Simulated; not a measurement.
Start of a relaxation of Bi2Te3 on InTe (InTe a predicted or substrate-bound sheet, here free; layers strained to one cell):

```xyz
9
Lattice="4.3124 0.0000 0.0000 -2.1562 3.7346 0.0000 0.0000 0.0000 34.0800" Properties=species:S:1:pos:R:3 pbc="T T T"
Te     2.1562     1.2449     9.0000
In     0.0000     2.4897    10.3800
In     0.0000     2.4897    13.2000
Te     2.1562     1.2449    14.5800
Te     0.0000     2.4897    17.6800
Bi     2.1562     1.2449    19.3800
Te     0.0000     0.0000    21.3800
Bi     0.0000     2.4897    23.3800
Te     2.1562     1.2449    25.0800
```

All values below come from PBE+D3(BJ) (plane waves to 420 eV, PAW). No spin–orbit coupling. Its k-point mesh 9×9×1, Fermi–Dirac width 0.01 eV. A dipole correction is on.

Held fixed: the whole cell; free forces relaxed under 0.012 eV/Å.

What does it relax into, and how much energy is released?

The energy falls by 0.048 eV, and the end has space group P3m1, which the start had and the run cannot lower; the largest move of an atom within the cell is 0.163 Å (Te9).

```xyz
9
Lattice="4.3124 0.0000 0.0000 -2.1562 3.7346 0.0000 0.0000 0.0000 34.0800" Properties=species:S:1:pos:R:3 pbc="T T T"
Te     2.1562     1.2449     8.9334
In     0.0000     2.4897    10.3386
In     0.0000     2.4897    13.1287
Te     2.1562     1.2449    14.5414
Te     0.0000     2.4897    17.6044
Bi     2.1562     1.2449    19.3638
Te     0.0000     0.0000    21.4221
Bi     0.0000     2.4897    23.4845
Te     2.1562     1.2449    25.2431
```
